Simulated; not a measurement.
Start from a 9-atom supercell of TiB2 (space group P6/mmm, No. 191) at its relaxed geometry.

```yaml
crystal:
  lattice:
    - [4.52593, -2.61304, 0.00000]
    - [0.00000, 5.22609, 0.00000]
    - [4.52593, 2.61304, 3.18495]
  atoms:
    - { symbol: Ti, position: [0.00000, 0.00000, 0.00000] }
    - { symbol: Ti, position: [0.66667, 0.33333, 0.00000] }
    - { symbol: Ti, position: [0.33333, 0.66667, 0.00000] }
    - { symbol: B, position: [0.50000, 0.83333, 0.50000] }
    - { symbol: B, position: [0.16667, 0.16667, 0.50000] }
    - { symbol: B, position: [0.83333, 0.50000, 0.50000] }
    - { symbol: B, position: [0.83333, 0.83333, 0.50000] }
    - { symbol: B, position: [0.50000, 0.16667, 0.50000] }
    - { symbol: B, position: [0.16667, 0.50000, 0.50000] }
```

The values are results of PBEsol (PAW; 420 eV plane waves; spin-orbit coupling left out), earlier PAW set, not measurements.

Base values:

| Property | Value |
|---|---|
| Pressure | 0.0 GPa |

Now apply this change: a neutral Ti interstitial (started 1.59 Å from the nearest host atom), atoms relaxed at fixed cell, starting from a slightly rattled geometry.

How does this affect the final site of the added atom?

The added atom ends with its 3 closest Ti at 1.82–2.55 Å and its 10 closest B at 1.92–2.93 Å; further Ti atoms lie just beyond the closest three, within the range of the B distances.

What does the calculation give for the pressure after the change?

The pressure goes from zero to 75.4 GPa.

What happens to the largest displacement of a host atom from its site in the perfect cell?

The largest displacement of a host atom from its site in the perfect cell is 0.91 Å.

In so small a cell the defect repeats every few ångströms: this is an ordered compound, not a dilute defect. All final runs are without spin polarisation. The defect cell is not spin-polarised.
